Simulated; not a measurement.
Migration barriers of interstitials in oxides: PBE bands (plane waves to 420 eV, PAW, climbing-image NEB) beside the CHGNet universal potential on its own band (it has no charge state). Forward barriers of single hops from the lowest site run, static nuclei, no finite-size correction. The rows are a random draw from the bands that converged and passed our checks of state and shape. Saddle orders were checked for a part of the study's bands only and are not shown. Charge states are imposed.

```tsv
Defect	Route	Hop (Å), direction in the unit cell	End over start, densest mesh run (eV)	Cell and PBE mesh	CHGNet k-points	PBE (eV)
interstitial F in wurtzite ZnO, charge -1	F moves farthest	3.28 along (-1.00, 0.00, 0.00)	0.00	72 sites, one k-point at (0.125, 0.250, 0.250)	none	0.64
interstitial Na in theta Al2O3, charge +1	Na moves farthest	1.69 along (-0.05, 0.50, -0.13)	0.00	120 sites, Γ	none	0.34
interstitial Li in wurtzite ZnO, charge +1	Li moves farthest	1.91 along (0.67, 0.34, -0.04)	0.63	72 sites, one k-point at (0.125, 0.250, 0.250)	none	0.66
interstitial Na in corundum, charge +1	Na moves farthest	2.78 along (-0.33, 0.33, 0.01)	0.79	120 sites, Γ	none	2.39
interstitial Li in anatase TiO2, charge +1	Li moves farthest	3.08 along (0.00, -0.50, 0.25)	0.00	108 sites, Γ	none	0.55
interstitial O in rutile TiO2, charge -2	O moves farthest	2.21 along (0.34, -0.34, 0.00)	0.00	72 sites, one k-point at (0.250, 0.250, 0.250)	none	1.07
interstitial Al in alpha quartz, charge +3	Al moves farthest	1.67 along (-0.01, 0.27, -0.17)	0.49	72 sites, Γ	none	0.61
interstitial Al in tetragonal SrTiO3, charge +3	Al moves farthest	1.09 along (-0.16, 0.10, -0.03)	0.18	80 sites, one k-point at (0.250, 0.250, 0.250)	none	1.03
```

### Question
What does CHGNet give for each row, and how does it differ from PBE over these rows?

### Answer
In the order of the rows: 0.60, 0.25, 0.57, 1.97, 0.38, 0.83, 0.53, 0.58 eV. Against PBE it lies higher in 0 of 8 rows and lower in 7 (differences over 0.07 eV). The mean difference is -0.20 eV (median -0.13) and the mean size 0.20 eV; the largest, -0.45 eV, is in row 8.
